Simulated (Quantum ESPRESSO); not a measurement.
**One base run on Li2S (Fm-3m, 3 atoms in the cell) and variants with one or more settings moved**

```xyz
3
Lattice="-2.8768 0.0000 2.8768 0.0000 2.8768 2.8768 -2.8768 2.8768 0.0000" Properties=species:S:1:pos:R:3 pbc="T T T"
Li    -4.3084     4.3264     4.3333
Li    -1.4315     1.4495     1.4564
S      0.0069     0.0111     0.0180
```

Base run A: Quantum ESPRESSO with HSE06, PseudoDojo standard norm-conserving (PBE) pseudopotentials, self-consistent single point.

Its settings: ecutwfc = 75 Ry; occupations = smearing; smearing = fermi-dirac; degauss = 0.0036749 Ry; input_dft = hse; nqx1 = 3; nqx2 = 3; nqx3 = 3; potentials = {Li: Li.upf, S: S.upf}; K_POINTS = automatic 3 3 3 0 0 0; conv_thr = 1e-10 Ry; mixing_beta = 0.7.

The starting cell comes from a database of computed structures (which also holds hypothetical and non-ambient phases and stackings), without a prior relaxation at this level. Its lattice was rescaled by a random factor within 2.5 % of one.

ΔF is the free energy per atom less that of run A. A dash stands where there is no value to compare (another energy zero or no entropy term, no result, no spin, no clean gap, or a mesh too coarse for one). Total energies depend on the potentials, the functional and any Hubbard or dispersion term, so they are compared only between runs that share all of them. The 3 3 3 mesh holds Γ but not X, where the conduction band of Li2S has its minimum, so the gaps on the mesh are wider than the true indirect gaps at each level.

Runs:
- B: ecutwfc: 75 Ry → 115 Ry; input_dft: hse → pbesol; nqx1: 3 → default; nqx2: 3 → default; nqx3: 3 → default; pseudopotentials: {Li: Li.upf, S: S.upf} → {Li: Li.pbe-s-kjpaw_psl.1.0.0.UPF, S: S.pbe-n-kjpaw_psl.1.0.0.UPF}; and 2 further keys [PBEsol]. All atoms are also shifted together so that S sits at the origin. The crystal is the same, but the code then finds its symmetry and needs 4 k-points of the same mesh instead of 14.
- C: input_dft: hse → pbe0 [PBE0]
- D: ecutwfc: 75 Ry → 52 Ry
- E: ecutwfc: 75 Ry → 60 Ry
- F: conv_thr: 1e-10 Ry → 7.3e-14 Ry
- G: mixing_ndim: default → 20

| run | ΔF (meV/atom) | gap on the mesh (eV) | k-points |
|---|---|---|---|
| A | 0.00 | 5.099 | 14 |
| B | – | 3.937 | 4 |
| C | – | 5.830 | 14 |
| D | 63.4 | 5.100 | 14 |
| E | 9.8 | 5.099 | 14 |
| F | 0.00 | 5.099 | 14 |
| G | 0.00 | 5.099 | 14 |

Run E against A: The free energy rises by 9.8 meV/atom and the gap on the mesh stays at 5.099 eV.

Run D against A: The free energy goes up by 63.4 meV/atom and the gap on the mesh hardly changes (5.099 to 5.100 eV).
